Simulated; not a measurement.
The starting structures come from a database of crystals and need not be the phases stable at ambient conditions.

Given:

```
CELL_PARAMETERS angstrom
      5.52233     0.00000     0.00000
      0.00000     5.52233     0.00000
      2.76117    -2.76117     3.92263
ATOMIC_POSITIONS crystal
  Sr 0.25000 0.25000 0.50000
  Sr 0.75000 0.75000 0.50000
  Ti 0.00000 0.00000 0.00000
  Ti 0.50000 0.50000 0.00000
  O  0.22904 0.27096 0.00000
  O  0.77096 0.72904 0.00000
  O  0.72904 0.22904 0.00000
  O  0.27096 0.77096 0.00000
  O  0.25000 0.75000 0.50000
  O  0.75000 0.25000 0.50000
```

Space group of this cell: I4/mcm. The cell is taken as given; by r2SCAN its mean pressure is -0.8 GPa.

These are r2SCAN (plane waves, PAW) values and carry that method's errors.

The current runs along the normal of the first two printed vectors; no spin-orbit coupling. Scaled by the factor s: all lengths (ions clamped). Meshes 8×8×8 and 6×6 across the current in all rows.

```json
[
 {"s": "0.98", "mean pressure (GPa)": "12.0", "band gap (eV)": "?"},
 {"s": "1.00", "mean pressure (GPa)": "-0.8", "band gap (eV)": "2.33"},
 {"s": "1.02", "mean pressure (GPa)": "-10.5", "band gap (eV)": "2.18"}
]
```

**Question.** Take the slope of the band gap against ln s from the two given rows, extrapolate to s = 0.98, and say what the run there gives.

**Answer.** Slope = (2.18 − 2.33) / ln 1.02 = -7.57 eV. The line gives 2.33 + (-7.57) × ln 0.98 = 2.48 eV. The run gives 2.47 eV, which agrees with the line within the rounding of the given gaps.
